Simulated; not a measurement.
System: single layer of GaSe (symmetry P-6m2 as a slab, 4 atoms a cell), relaxed.

```
GaSe
1.0
    3.81158     0.00000     0.00000
    1.90579     3.30093     0.00000
    0.00000     0.00000    24.74000
Se Ga
2 2
Direct
  0.00000   0.00000   0.59734
  0.00000   0.00000   0.40268
  0.66667   0.66667   0.45012
  0.66667   0.66667   0.54990
```

Tersoff–Hamann model: the current follows the density of the states in the bias window at the tip's centre.

Mesh 18×18×1, no spin-orbit coupling, no spin polarisation; biases count from the run's Fermi level.

Problem. Give the constant-current image of the upper face at a sample bias of +1.9 V from a Fermi level inside the gap (empty states up to 1.0 eV over the conduction edge) over one cell, by PBE, Tersoff-Hamann images run with an electronic-structure code. The set point is the mean density 3.5 Å over the top atom.

Solution. Corrugation 0.19 Å, highest over Se1 and the sites alike, lowest over Ga4 and the sites alike. Tip height over the top atom in Å, x and y in fractions of the first two vectors:

```
|@@@%#*+=----=+*#%@|
|@@@%%#+=-:::-=+#%%|
|%@@%##+=-:..:-=+##|
|#%%%#*+=-.. ..-=+*|
|*####*+=-.    .-=+|
|+*###*+=-:.   .:-=|
|=+****+=-:.    .:-|
|==++*++==-:.. ..:-|
|-=++++++=--::..::-|
|===+++++===-------|
|==++++++++========|
|++++++++++++++++++|
|***++++++++****##*|
|###**+++++**####%#|
|%%##*++++++*##%%%%|
|@@%##*++=++*##%@@@|
|@@@%#*+====+*#%@@@|
|@@@%#*+==-==+*#%@@|
```
Scale: ten equal steps from 3.39 (start of ' ') to 3.58 (end of '@'), in the order ' .:-=+*#%@'; x runs from 0.000 to 0.944, y from 0.000 (bottom) to 0.944 (top).
